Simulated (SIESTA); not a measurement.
**Worked example: self-consistent single point of LiH (Fm-3m, 2 atoms in the cell) in SIESTA**

Method: GGA PBE, numerical atomic orbitals DZP, PseudoDojo PBE standard norm-conserving potentials (rewritten from UPF to PSML) (SIESTA 5.4.2).

The input file:

```
# files in the folder: Li.psml H.psml (PseudoDojo PBE standard)
SystemName  LiH
SystemLabel siesta

NumberOfAtoms                2
NumberOfSpecies              2
%block ChemicalSpeciesLabel
  1 3 Li
  2 1 H
%endblock ChemicalSpeciesLabel
LatticeConstant              2.899421 Ang
%block LatticeVectors
     0.000000000    0.707106695    0.707106695
     0.707106695    0.000000000    0.707106695
     0.707106695    0.707106695    0.000000000
%endblock LatticeVectors
AtomicCoordinatesFormat      Fractional
%block AtomicCoordinatesAndAtomicSpecies
     0.000000000    0.000000000    0.000000000  1
     0.500000000    0.500000000    0.500000000  2
%endblock AtomicCoordinatesAndAtomicSpecies

XC.functional                GGA
XC.authors                   PBE
PAO.BasisSize                DZP
PAO.EnergyShift              0.005 Ry
PAO.Polarization.NonPerturbative true
MeshCutoff                   350 Ry
%block kgrid.MonkhorstPack
   10   0   0  0.0
    0  10   0  0.0
    0   0  10  0.0
%endblock kgrid.MonkhorstPack
OccupationFunction           FD
ElectronicTemperature        0.05 eV

MaxSCFIterations             150
SCF.Mixer.Method             Broyden
SCF.Mixer.Weight             0.25
SCF.Mixer.History            6
SCF.DM.Tolerance             1.0E-05
Diag.ParallelOverK           true
WriteForces                  true
Charge.Mulliken              end
```

The program printed (abridged):

```
reinit: Reading from file input.fdf

reinit: System Name: LiH
reinit: System Label: siesta

coor:   Atomic-coordinates input format  =     Fractional

siesta: Atomic coordinates (Bohr) and species
siesta:      0.00000   0.00000   0.00000  1        1
siesta:      3.87432   3.87432   3.87432  2        2

siesta: System type = bulk

initatomlists: Number of atoms, orbitals, and projectors:      2    11    13

siesta: ******************** Simulation parameters ****************************
redata: Spin configuration                          = none
redata: Time-Reversal Symmetry                      = T
redata: Number of Atomic Species                    =        2
redata: Mesh Cutoff                                 =   350.0000 Ry
redata: Net charge of the system                    =     0.0000 |e|
redata: Min. number of SCF Iter                     =        0
redata: Max. number of SCF Iter                     =      150
redata: SCF convergence failure will abort job
redata: SCF mix quantity                            = Hamiltonian
redata: Mix DM or H after convergence               =   F
redata: Recompute H after scf cycle                 =   F
redata: Mix DM in first SCF step                    =   T
redata: No kicks to SCF
redata: DM Mixing Weight for Kicks                  =     0.5000
redata: Require Harris convergence for SCF          =   F
redata: Harris energy tolerance for SCF             =     0.000100 eV
redata: Require DM convergence for SCF              =   T
redata: DM tolerance for SCF                        =     0.000010
redata: Require EDM convergence for SCF             =   F
redata: EDM tolerance for SCF                       =     0.001000 eV
redata: Require H convergence for SCF               =   T
redata: Hamiltonian tolerance for SCF               =     0.001000 eV
redata: Require (free) Energy convergence for SCF   =   F
redata: (free) Energy tolerance for SCF             =     0.000100 eV
redata: Using DFT-D3 dispersion                     =   F
redata: Using Saved Data (generic)                  =   F
redata: Method of Calculation                       = Diagonalization
redata: Electronic Temperature                      =   580.2259 K
redata: Number of TDED substeps                     =        3
redata: Dynamics option                             = Single-point calculation
redata: Save all siesta data in one NC              =   F
redata: ***********************************************************************

%block SCF.Mixers
  Broyden
%endblock SCF.Mixers

%block SCF.Mixer.Broyden
  # Mixing method
  method broyden

  # Mixing options
  weight 0.2500
  weight.linear 0.2500
  weight.prime 0.2500
  history 6
%endblock SCF.Mixer.Broyden

DM_history_depth set to one: no extrapolation allowed by default for geometry relaxation
Size of DM history Fstack: 1
Total number of electrons:     4.000000
Total ionic charge:     4.000000

* ProcessorY, Blocksize:    1  12

* Orbital distribution balance (max,min):    11    11

k-point displ. along   1 input, could be:     0.00    0.50
k-point displ. along   2 input, could be:     0.00    0.50
k-point displ. along   3 input, could be:     0.00    0.50
 Kpoints in:          600 . Kpoints trimmed:          560

siesta: k-grid: Number of k-points = 560
siesta: k-points from Monkhorst-Pack grid
siesta: k-cutoff (effective) =    14.497 Ang
siesta: k-point supercell and displacements
siesta: k-grid:    10     0     0      0.000
siesta: k-grid:     0    10     0      0.000
siesta: k-grid:     0     0    10      0.000

diag: Algorithm                                     = D&C
diag: Parallel over k                               =   F
diag: Use parallel 2D distribution                  =   F
diag: Parallel block-size                           = 12
diag: Parallel distribution                         =     1 x     1
diag: Used triangular part                          = Lower
diag: Absolute tolerance                            =  0.100E-15
diag: Orthogonalization factor                      =  0.100E-05
diag: Memory factor                                 =  1.0000

superc: Internal auxiliary supercell:     9 x     9 x     9  =     729
superc: Number of atoms, orbitals, and projectors:   1458   8019   9477

                        Single-point calculation

superc: Internal auxiliary supercell:     9 x     9 x     9  =     729
superc: Number of atoms, orbitals, and projectors:   1458   8019   9477

outcell: Unit cell vectors (Ang):
        0.000000    2.050200    2.050200
        2.050200    0.000000    2.050200
        2.050200    2.050200    0.000000

outcell: Cell vector modules (Ang)   :    2.899421    2.899421    2.899421
outcell: Cell angles (23,13,12) (deg):     60.0000     60.0000     60.0000
outcell: Cell volume (Ang**3)        :     17.2353
new_DM -- step:     1
Initializing Density Matrix...

Attempting to read DM from file... Failed...
DM filled with atomic data:

InitMesh: MESH = 30 x 30 x 30 = 27000
InitMesh: Mesh cutoff (required, used) =   350.000   443.827 Ry

stepf: Fermi-Dirac step function

        iscf     Eharris(eV)        E_KS(eV)     FreeEng(eV)     dDmax    Ef(eV) dHmax(eV)
   scf:    1     -209.388261     -212.498472     -212.498472  0.560123 -8.276431  1.860009
   scf:    2     -212.584145     -212.542573     -212.542573  0.024426 -8.501624  1.211017
   scf:    3     -212.600087     -212.575573     -212.575573  0.045242 -8.929609  0.058298
   scf:    4     -212.575620     -212.575597     -212.575597  0.002505 -8.942936  0.034705
   scf:    5     -212.575615     -212.575607     -212.575607  0.003394 -8.957000  0.011588
   scf:    6     -212.575609     -212.575608     -212.575608  0.001732 -8.962780  0.002629
   [... 5 lines left out ...]
   scf:   12     -212.575608     -212.575608     -212.575608  0.000029 -8.964392  0.000045
   scf:   13     -212.575608     -212.575608     -212.575608  0.000022 -8.964388  0.000035
   scf:   14     -212.575608     -212.575608     -212.575608  0.000016 -8.964386  0.000028
   scf:   15     -212.575608     -212.575608     -212.575608  0.000012 -8.964384  0.000022
   scf:   16     -212.575608     -212.575608     -212.575608  0.000009 -8.964383  0.000017

SCF Convergence by DM+H criterion
max |DM_out - DM_in|         :     0.0000094627
max |H_out - H_in|      (eV) :     0.0000170052
SCF cycle converged after 16 iterations

Using DM_out to compute the final energy and forces

siesta: E_KS(eV) =             -212.5756

siesta: E_KS - E_eggbox =      -212.5756

siesta: Atomic forces (eV/Ang):
     1    0.000000   -0.000000   -0.000000
     2   -0.000000    0.000000    0.000000
   Tot    0.000000   -0.000000    0.000000
   Max    0.000000
   Res    0.000000    sqrt( Sum f_i^2 / 3N )
   Max    0.000000    constrained

Stress tensor Voigt[x,y,z,yz,xz,xy] (kbar):       18.16       18.16       18.16       -0.20       -0.20       -0.20
(Free)E + p*V (eV/cell)     -212.7710
Target enthalpy (eV/cell)     -212.5756

siesta: Program's energy decomposition (eV):
siesta: Ebs     =      -134.023673
siesta: Eions   =       210.717686
siesta: Ena     =        26.317627
siesta: Ekin    =       156.976905
siesta: Enl     =      -128.500035
siesta: Eso     =         0.000000
siesta: Edftu   =         0.000000
siesta: DEna    =        -1.201358
siesta: DUscf   =         0.317548
siesta: DUext   =         0.000000
siesta: Ex      =       -52.601077
siesta: Ec      =        -3.167533
siesta: Exc     =       -55.768609
siesta: Eharris =      -212.575608
siesta: Etot    =      -212.575608
siesta: FreeEng =      -212.575608

siesta: Stress tensor (static) (eV/Ang**3):
siesta:     0.011336   -0.000126   -0.000126
siesta:    -0.000126    0.011336   -0.000126
siesta:    -0.000126   -0.000126    0.011336

siesta: Cell volume =         17.235294 Ang**3

siesta: Pressure (static):
siesta:                Solid            Molecule  Units
siesta:          -0.00012347         -0.00012347  Ry/Bohr**3
siesta:          -0.01133604         -0.01133604  eV/Ang**3
siesta:         -18.16234441        -18.16234441  kBar

mulliken: Atomic and Orbital Populations:

Species: Li
Atom  Qatom  Qorb
               1s      2s      2s      2py     2pz     2px
   1  2.992   2.029  -0.627   0.437   0.384   0.384   0.384

Species: H
Atom  Qatom  Qorb
               1s      1s      2py     2pz     2px
   2  1.008   0.575   0.486  -0.018  -0.018  -0.018

mulliken: Qtot =        4.000

Mulliken Atomic Populations:
Atom #   charge [q] valence [e]  Species
     1     0.008051    2.991949  Li
     2    -0.008051    1.008051  H
 Total     0.000000
```

The run converged in 16 iterations.

The starting cell has typed, rounded lattice constants, without a prior relaxation at this level. Its lattice was rescaled by up to half a per cent. Values carry the incompleteness of an atom-centred basis.
